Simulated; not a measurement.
For L1₂ (Cu3Au-type) Pt3Co, PBE-D4 (plane waves, PAW) gives:

| Quantity | Value |
|---|---|
| lattice parameter a | 3.849 Å |
| bulk modulus B0 | 249 GPa |

What does r²SCAN0 (PAW) give for the same quantities?


- lattice constant a: 3.878 Å (increases by 0.8 %)
- bulk modulus: 242 GPa (drops by 2.8 %)

Changes are worked out from the printed values.

Unless a cell is named, each level is at its own relaxed cell (PBE-D4 14.25, r²SCAN0 14.58 Å³/atom).

Levels without +SOC leave out spin–orbit coupling, which shifts energies and cells of such heavy elements.

Spin-polarised runs: PBE-D4 (parallel moments), r²SCAN0 (parallel moments).

The program's density-functional and Hartree–Fock values are scalar-relativistic unless marked +SOC, with PAW data made under PBE.
